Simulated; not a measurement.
Consider CsPbBr3 in the cubic perovskite structure (space group Pm-3m, No. 221).

Space group Pm-3m (No. 221); a = 5.872 Å, b = 5.872 Å, c = 5.872 Å, α = 90.00°, β = 90.00°, γ = 90.00°

```
atom  site  symmetry       x       y       z
----  ----  --------  ------  ------  ------
Cs      1a      m-3m  0.0000  0.0000  0.0000
Pb      1b      m-3m  0.5000  0.5000  0.5000
Br      3c    4/mm.m  0.0000  0.5000  0.5000
```

Method: Kohn–Sham DFT with the PBEsol functional, run with PAW and 420 eV plane waves, spin-orbit coupling left out.

Carriers are added at fixed cell with a uniform background; the Fermi–Dirac width is that of 300 K.

One change was made to it. Results:

```csv
quantity,base,after
Fermi level relative to the doped band's edge (positive inside the band; to 0.05 eV),–,+0.90 eV
gap character,direct at R,direct at R
```

**Question.** Which of these changes matches the shifts?
(A) holes 7.0×10^21 cm⁻³
(B) electrons 2.0×10^21 cm⁻³
(C) electrons 5.0×10^21 cm⁻³
(D) holes 5.0×10^21 cm⁻³
(E) holes 2.0×10^21 cm⁻³

**Answer.** C, electrons 5.0×10^21 cm⁻³. For comparison, the Fermi level from band edge in the other runs: holes 5.0×10^21 cm⁻³ gives +1.35 eV; holes 2.0×10^21 cm⁻³ gives +1.10 eV; holes 7.0×10^21 cm⁻³ gives +1.40 eV; electrons 2.0×10^21 cm⁻³ gives +0.60 eV.

Carriers are added with a uniform compensating background; total energy and stress of such cells depend on the potential's zero and are not compared; many-body gap narrowing is missing at this level. Spin-orbit coupling, missing from the scalar runs, can matter with Pb. Stability against distortions was not tested. Many cubic perovskites are stable only at high temperature; tilts and polar distortions were not tested. This is not the structure that CsPbBr3 has at room temperature and ambient pressure.
